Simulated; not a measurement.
## LiBr, point defects

Take a 16-atom supercell of LiBr in the rock salt structure (space group Fm-3m, No. 225; a = 5.511 Å) at its relaxed geometry as the base.

One neutral defect a cell, atoms relaxed at fixed cell.

Computed with Kohn–Sham DFT with the PBE functional, run with PAW and 420 eV plane waves, spin-orbit coupling left out.

| case | pressure | largest displacement of a host atom from its site in the perfect cell |
|---|---|---|
| perfect supercell | 0.0 GPa | – |
| Br interstitial (started 2.15 Å from the nearest host atom) | 6.5 GPa | 1.36 Å |
| Br on a Li site (antisite) | 3.2 GPa | 0.35 Å |
| Li vacancy | -0.3 GPa | 0.04 Å |

The magnetic state is the one reached from the starting moments; the real material's order can differ, and small cells can't hold many antiferromagnetic ones. In so small a cell the defect repeats every few ångströms: this is an ordered compound, not a dilute defect. The mesh was chosen for an insulator and is coarse for the gapless case. Seeded moments were not kept for Br interstitial (started 2.15 Å from the nearest host atom).
